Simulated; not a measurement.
# Energy of GaAs (space group No. 166) less that of zinc-blende GaAs, by level of theory

The No. 166 phase is a hypothetical cell of the α-GeTe type, which relaxed to an almost undistorted rocksalt structure with sixfold coordination. No measured value is used here.

| level (code) | value (meV/atom) |
|---|---|
| PBE | … |
| PBEsol | 271 |
| PBE-D3(BJ) | 262 |
| r²SCAN | 422 |

Question: Fill in the missing entries.

Answer: 
- PBE, value (meV/atom): 330

Each level is taken at its own relaxed cell. The program's density-functional and Hartree–Fock values are scalar-relativistic unless marked +SOC, with PAW data made under PBE.
